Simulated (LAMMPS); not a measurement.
Pressure dependence of liquid InP at 1760 K, from the melt.

Computed with classical MD, pair style vashishta, file InP.vashishta, run in LAMMPS.

```csv
P (GPa),state,volume,coordination number of In by P,self-diffusion coefficient of In (not corrected for cell size)
0,liquid,31.26 ± 0.03 Å³/atom,4.73 (counted to 3.94 Å),(5.7 ± 0.1) × 10^-5 cm²/s
2,liquid,26.393 ± 0.010 Å³/atom,-,(4.07 ± 0.09) × 10^-5 cm²/s
5,liquid,23.607 ± 0.007 Å³/atom,6.02 (counted to 3.94 Å),(2.63 ± 0.09) × 10^-5 cm²/s
```

Caution: the real compound melts congruently only under the pressure of its own vapour and loses its more volatile element when open.

Caution (rows 2; 5): a run this short can hold a crystal over, or a liquid under, the potential's own melting point, which these runs don't give.

Estimate the isothermal bulk modulus at zero pressure. The volume fluctuations of the run at 0 GPa give 9.8 ± 1.5 GPa. A parabola P(ln V) through the three points gives −dP/d ln V = 2.7 GPa at zero pressure, which is far too low: the points lie too far apart in volume for its slope at the end to be trusted.

States go by the mean squared displacement: a species diffuses where it passes 1.5 Å², still rises and gives D over 1e-6 cm²/s; a crystal has left its structure where atoms lie 0.35 Å off their sites on average or a cubic box changes its shape by 3 %, or the axial ratios of another lie 8 % off the starting cell's, which the potential's own relaxation can also do.

Errors of D are the spread over four groups of atoms in one short run; a floor of about 5 %, a picked value, is safer.

Errors shown are sampling errors alone.
